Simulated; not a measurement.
Consider the energy of one form of MgSe over another. The value is E(A) − E(B), in meV per atom.

A: MgSe (rock salt, Fm-3m), 2 atoms in the cell, k-point mesh 10×10×10 on the run's own vectors.
```
CELL_PARAMETERS angstrom
      0.00000     2.75430     2.75430
      2.75430     0.00000     2.75430
      2.75430     2.75430     0.00000
ATOMIC_POSITIONS crystal
  Mg 0.00000 0.00000 0.00000
  Se 0.50000 0.50000 0.50000
```

B: MgSe (wurtzite, P6₃mc), 4 atoms in the cell; this is a cell whose start was taken from, or built on, an entry of a structure database, and that this text hasn't matched to a measured one, k-point mesh 12×12×6 on the run's own vectors.
```
CELL_PARAMETERS angstrom
      4.25531     0.00000     0.00000
     -2.12766     3.68521     0.00000
      0.00000     0.00000     6.86571
ATOMIC_POSITIONS crystal
  Mg 0.66667 0.33333 0.49812
  Mg 0.33333 0.66667 0.99812
  Se 0.66667 0.33333 0.87688
  Se 0.33333 0.66667 0.37688
```

Plane-wave PAW calculations with the program, its default PAW set, cutoff 420 eV, 500 eV for r2SCAN. The structures are at rest with PBE; other levels are single points on them, but for the rows marked own geometry. HSE06 runs on coarser k-point meshes, mended by the PBE difference between the two meshes. Neutral cells; Fermi-Dirac smearing of at most 0.05 eV in the solids, energies taken to zero width. The lattices are those relaxed with PBE, so at other levels the solids can be strained, which adds to the spread. A dispersion term (D3(BJ), or D4 for r2SCAN) was computed beside these levels and is taken off wherever the name lacks it. Nuclei at rest; no vibrational terms.

Levels: PBE, r2SCAN, r2SCAN+D4, HSE06, HSE06+D3(BJ), r2SCAN (own geometry).

### Question
Which lies lower at each level?

### Answer
MgSe (wurtzite, P6₃mc) (B): PBE (20), r2SCAN (11), HSE06 (16), r2SCAN (own geometry) (11); MgSe (rock salt, Fm-3m) (A): r2SCAN+D4 (-10), HSE06+D3(BJ) (-80) (values in meV/atom; within 2 meV/atom of zero counts as too close to call). The levels shown span 100 meV/atom, from HSE06+D3(BJ) (-80) to PBE (20). They disagree on the sign.
